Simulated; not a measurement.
O vacancy in monoclinic ZrO2, relaxed from 2 sites or starts (the O(2,4-fold) site, a neighbour pushed 0.95 Å away from the vacancy; the O(1,3-fold) site, a neighbour pushed 0.95 Å away from the vacancy); at each charge the lowest end counts.

Level of theory: PBE, PAW (plane waves to 420 eV). Details: 96-site cell; 2×2×2 shifted k-points; charged states image-corrected; finite-size errors of tenths of an eV; flagged in the runs: for some of the defects a doubtful potential alignment, a host whose relaxation on this sampling wasn't shown to rest, a strain field that reaches the edge of the cell.

| charge | neighbours at the lowest end (Å) | corrected energy + q E_VBM, against the first (eV) |
|---|---|---|
| +2 | O 2.17, Zr 2.30, Zr 2.32, Zr 2.33, O 2.43, O 2.56 | 0.00 |
| +1 | Zr 2.18, Zr 2.19, Zr 2.24, O 2.37, O 2.52 | 2.63 |
| 0 | Zr 2.17, Zr 2.18, Zr 2.27, Zr 2.32 | 5.53 |

Charges from +2 to 0 were run. The lines E(q) + q E_F give the stable charge, which changes above the valence-band maximum at (+2/+1) at 2.63 eV; (+1/0) at 2.90 eV.
